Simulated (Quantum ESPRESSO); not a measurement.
**σyy against uniaxial strain in fcc Pd (space group 225): C12 (Quantum ESPRESSO, PBE)**

```
CELL_PARAMETERS angstrom
      0.00000     1.97532     1.97532
      1.94569     0.00000     1.97532
      1.94569     1.97532     0.00000
ATOMIC_POSITIONS crystal
  Pd 0.00000 0.00000 0.00000
```

Method of the run: PBE, PSlibrary PAW (PBE) pseudopotentials (plane waves; Quantum ESPRESSO). Settings: ecutwfc = 52 Ry; ecutrho = 624 Ry; occupations = smearing; smearing = fd; degauss = 0.0036749 Ry; potentials = {Pd: Pd.pbe-n-kjpaw_psl.1.0.0.UPF}; K_POINTS = automatic 38 38 38 0 0 0; conv_thr = 1e-10 Ry; mixing_beta = 0.5. The cell above is the first row's. The rows stretch one cube axis (x) by the strain ε and hold the other two. Stress is positive in tension. In all rows the k mesh is held.

| ε (%) | σyy (GPa) |
|---|---|
| -1.5 | ? |
| -1.0 | -1.48 |
| -0.5 | -0.67 |
| 0.0 | 0.10 |
| 0.5 | 0.85 |
| 1.0 | 1.56 |
| 1.5 | 2.25 |
| 2.0 | 2.91 |

Question: Fit σyy against ε with a parabola, and predict the withheld value at ε = -1.5.

Answer: Least squares gives σyy = 0.101 + 1.5207·ε - 0.0586·ε². Residuals (row less fit): -0.002, 0.004, -0.001, 0.003, -0.003, 0.000, 0.002; standard error 0.003 (degrees of freedom: 4). The slope at ε = 0, 1.5207 GPa per cent, gives C12 ≈ 100 × 1.5207 = 152 GPa, for the static lattice. At the withheld row, σyy = 0.101 + 1.5207 × (-1.5) - 0.0586 × (-1.5)² = -2.312 GPa. The calculation gives -2.31 GPa, which the fit meets to the printed digits. The row lies outside the fitted rows, so this is an extrapolation. From the scatter of the fitted rows alone, a prediction at this place has a standard error of 0.006 GPa, so the miss is 0.3 times that.

Carrying the step between the two nearest rows on in a straight line would have given -2.29, off by 0.02; series whose last step already gives the withheld value aren't shown. The reference cell has the volume at which an earlier scan in this program and functional put its minimum by a fit. The unstrained cell stands at a pressure of -0.10 GPa, and the constants belong to that pressure. Spin polarisation is off. Without a gap such slopes are sensitive to mesh and smearing. Cutoffs and mesh are single choices, not tested for convergence of this quantity. Series with a scatter that would blur these digits, or in which a gap closes, are not shown. Strain series were run only where this level's volume lies within 10 % of a first guess from the measured size.
